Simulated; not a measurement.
How the elastic constant C11 of L1₀ (CuAu-type) FePt moves with the method

No measured value is used here. C11 is for strain along the a axis of the two-atom tetragonal cell (a = 2.73 Å under PBE), which is the [110] direction of the four-atom face-centred L1₀ cell.

```json
[
 {"level (code)": "LDA", "value (GPa)": "464", "cell (Å³/atom)": "13.03"},
 {"level (code)": "PBE", "value (GPa)": "370", "cell (Å³/atom)": "14.02"},
 {"level (code)": "PBEsol", "value (GPa)": "[?]", "cell (Å³/atom)": "13.42"}
]
```

Question: Some entries are withheld; supply them.

Answer: 
- PBEsol, value (GPa): 438

Spin-polarised runs: LDA (parallel moments), PBE (parallel moments), PBEsol (parallel moments). Density-functional levels without +SOC have no spin–orbit coupling. Each level is taken at its own relaxed cell. The program's density-functional and Hartree–Fock values are scalar-relativistic unless marked +SOC, with PAW data made under PBE.
